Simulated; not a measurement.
## What 6 layers does to CdSe

Take CdSe in the zinc blende structure (space group F-43m, No. 216; a = 6.196 Å) as the base. Axes: x, y, z lie along the cube axes.

Now apply this change: a free-standing slab of 6 layers (12 atoms, 2 a layer) is cut normal to [110], with 15 Å of vacuum and the in-plane cell held at bulk.

Calculations: PBE (PAW, no spin-orbit coupling). Γ-centred 8×6×1 mesh, Fermi–Dirac width 0.05 eV, for the changed cell.

```csv
quantity,base,changed,shift
layer's space group (with vacuum),–,Pmn2_1 (No. 31),–
shortest interatomic distance,268.3 pm,261.4 pm,-6.9 pm
band gap,0.49 eV,1.12 eV,+0.624 eV
gap character,–,direct at Γ,–
"valence-band top at Γ (three highest levels, from the VBM)","0.00, 0.00, 0.00 eV","0.00, -0.11, -0.18 eV",–
excess energy per area of both faces (slab less bulk energy over the cell's area: twice a surface energy),–,0.53 J/m²,–
thickness between the outermost nuclei,–,11.33 Å,–
change of the spacing d12 from its bulk value of 2.191 Å,–,-9.8 %,–
change of the spacing d23 from its bulk value of 2.191 Å,–,+2.2 %,–
```

Final structure:

```xyz
12
Lattice="4.3814 0.0000 0.0000 0.0000 6.1963 0.0000 0.0000 0.0000 25.9536" Properties=species:S:1:pos:R:3 pbc="T T T"
Se     3.2861     3.1150     7.3118
Cd     1.0954     1.8860     8.0352
Se     5.4768     6.0976     9.7561
Cd     3.2861     4.5472     9.5442
Se     7.6675     9.2209    11.8128
Cd     5.4768     7.6637    11.9675
Se     9.8582    12.3190    14.1408
Cd     7.6675    10.7619    13.9861
Se    12.0489    15.3920    16.1975
Cd     9.8582    13.8416    16.4094
Se    14.2396    18.6057    18.6418
Cd    12.0489    17.3767    17.9183
```

The excess energy carries the mismatch between the slab's and the bulk's meshes. No phonon test of stability was made. Labels are those of the standard path for the cell's own space group.
